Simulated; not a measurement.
Start from NbSb2 (space group C2/m, No. 12).

```
CELL_PARAMETERS angstrom
      5.11413    -1.80729     0.00000
      5.11413     1.80729     0.00000
     -4.15852     0.00000     7.19548
ATOMIC_POSITIONS crystal
  Nb 0.84852 0.84852 0.81026
  Nb 0.15148 0.15148 0.18974
  Sb 0.59496 0.59496 0.88695
  Sb 0.40504 0.40504 0.11305
  Sb 0.14853 0.14853 0.53545
  Sb 0.85147 0.85147 0.46455
```

Levels (PAW): PBEsol (420 eV, spin-orbit coupling left out); r2SCAN (500 eV, no spin-orbit coupling).

The geometry is relaxed with PBEsol.

- PBEsol pressure = 0.0 GPa

How does going to r2SCAN change the pressure?

The pressure goes from zero to 3.4 GPa.

Single points use the geometry relaxed with PBEsol. Their cutoffs differ, which shifts pressures a little. Whether these cells are dynamically stable was not tested. The final runs are not spin-polarised.
